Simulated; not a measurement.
The starting structures come from a database of crystals and need not be the phases stable at ambient conditions.

 Where the default PAW files enter, the runs use the earlier of the program's two default sets.

**Evanescent states of BaTiO₃ (R3m, not sure to be the ambient phase, 5 atoms a cell, 13.1 Å³ an atom, -2 GPa at this level) along the normal of (111) in the hexagonal setting (not the pseudocubic (111))**

All values below come from r2SCAN (plane waves, PAW).

No gap correction and no spin-orbit coupling; mid-gap values are interpolated between computed energies.

Energies count from the valence-band top; κ is the least over a 4×4 mesh across the current.

```json
[
 {"E (eV)": "0.07", "κ (1/Å)": "0.135", "where": "off Γ"},
 {"E (eV)": "0.21", "κ (1/Å)": "0.217", "where": "off Γ"},
 {"E (eV)": "0.35", "κ (1/Å)": "0.269", "where": "off Γ"},
 {"E (eV)": "0.49", "κ (1/Å)": "0.306", "where": "off Γ"},
 {"E (eV)": "0.63", "κ (1/Å)": "0.324", "where": "off Γ"},
 {"E (eV)": "0.77", "κ (1/Å)": "___", "where": "off Γ"},
 {"E (eV)": "0.91", "κ (1/Å)": "___", "where": "off Γ"},
 {"E (eV)": "1.05", "κ (1/Å)": "___", "where": "off Γ"},
 {"E (eV)": "1.19", "κ (1/Å)": "___", "where": "off Γ"},
 {"E (eV)": "1.33", "κ (1/Å)": "___", "where": "off Γ"},
 {"E (eV)": "1.47", "κ (1/Å)": "___", "where": "off Γ"},
 {"E (eV)": "1.61", "κ (1/Å)": "___", "where": "off Γ"},
 {"E (eV)": "1.75", "κ (1/Å)": "___", "where": "off Γ"},
 {"E (eV)": "1.89", "κ (1/Å)": "___", "where": "off Γ"},
 {"E (eV)": "2.03", "κ (1/Å)": "___", "where": "off Γ"},
 {"E (eV)": "2.17", "κ (1/Å)": "0.294", "where": "off Γ"},
 {"E (eV)": "2.31", "κ (1/Å)": "0.264", "where": "Γ"},
 {"E (eV)": "2.45", "κ (1/Å)": "0.225", "where": "Γ"},
 {"E (eV)": "2.59", "κ (1/Å)": "0.171", "where": "Γ"},
 {"E (eV)": "2.73", "κ (1/Å)": "0.071", "where": "Γ"}
]
```

Q: Fill in the missing entries.

A: 
- 0.77, κ (1/Å): 0.331
- 0.91, κ (1/Å): 0.336
- 1.05, κ (1/Å): 0.340
- 1.19, κ (1/Å): 0.341
- 1.33, κ (1/Å): 0.340
- 1.47, κ (1/Å): 0.338
- 1.61, κ (1/Å): 0.334
- 1.75, κ (1/Å): 0.327
- 1.89, κ (1/Å): 0.319
- 2.03, κ (1/Å): 0.308
